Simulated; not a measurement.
**Pressure series in Rb2TlRhF6**

Base system: Rb₂TlRhF₆ (space group Fm-3m, No. 225; a cell from a computed database, its experimental status unchecked).

```
CELL_PARAMETERS angstrom
      0.00000     4.54841     4.54841
      4.54841     0.00000     4.54841
      4.54841     4.54841     0.00000
ATOMIC_POSITIONS crystal
  Rb 0.25000 0.25000 0.25000
  Rb 0.75000 0.75000 0.75000
  Tl 0.50000 0.50000 0.50000
  Rh 0.00000 0.00000 0.00000
  F  0.21831 0.21831 0.78169
  F  0.78169 0.78169 0.21831
  F  0.78169 0.21831 0.21831
  F  0.21831 0.78169 0.78169
  F  0.21831 0.78169 0.21831
  F  0.78169 0.21831 0.78169
```

Cell and atoms are relaxed at each pressure.

Computed with r2SCAN, PAW, 500 eV (spin-orbit coupling left out), earlier PAW set.

Notes on the quantities. enthalpy: H = E + PV relative to the base's energy.

| variant | shortest interatomic distance | enthalpy |
|---|---|---|
| base | 1.986 Å | – |
| pressure −2 GPa | 1.997 Å | -0.24 eV/atom |
| pressure −1 GPa | 1.991 Å | -0.12 eV/atom |
| pressure 0.3 GPa | 1.985 Å | +0.04 eV/atom |
| pressure 0.7 GPa | 1.983 Å | +0.08 eV/atom |
| pressure 1.5 GPa | 1.979 Å | +0.17 eV/atom |
| pressure 3 GPa | 1.972 Å | +0.34 eV/atom |
| pressure 5 GPa | 1.964 Å | +0.56 eV/atom |
| pressure 7.5 GPa | 1.955 Å | +0.82 eV/atom |
| pressure 10 GPa | 1.946 Å | +1.08 eV/atom |

Load acts through the strain it causes; cell and atoms are relaxed under it. Whether these cells are dynamically stable was not tested. No other phases were tried under pressure.
